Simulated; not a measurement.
The reference is BN in the h-BN type structure (space group P6_3/mmc, No. 194).

```
BN
1.0
    2.50046     0.00000     0.00000
   -1.25023     2.16546     0.00000
    0.00000     0.00000     6.41170
B N
2 2
Direct
  0.33333   0.66667   0.25000
  0.66667   0.33333   0.75000
  0.33333   0.66667   0.75000
  0.66667   0.33333   0.25000
```

Level of theory: PBEsol-D3(BJ), PAW, 420 eV (no spin-orbit coupling).

One change was made to it. Results:

The width of the top valence band grows by 0.87 eV, from 3.30 eV to 4.16 eV; the band gap falls by 0.60 eV, from 4.08 eV to 3.49 eV; the c/a ratio drops by 0.708, from 2.564 to 1.856; the gap character goes from indirect, k = (0.267, 1/3, 0) in the run's primitive reciprocal basis → M to indirect, K–Γ (48 % along) → L–M (38 % along).

**Question.** What was done to the base?
A. P = 45 GPa
B. P = 18 GPa
C. P = 9 GPa
D. P = 60 GPa
E. P = −1 GPa

**Answer.** D, P = 60 GPa. For comparison, the band gap in the other runs: P = 9 GPa gives 3.87 eV; P = −1 GPa gives 4.16 eV; P = 45 GPa gives 3.55 eV; P = 18 GPa gives 3.80 eV.

No symmetry-breaking start was tried, so stability is untested. The cell may lie outside the range where this phase exists.
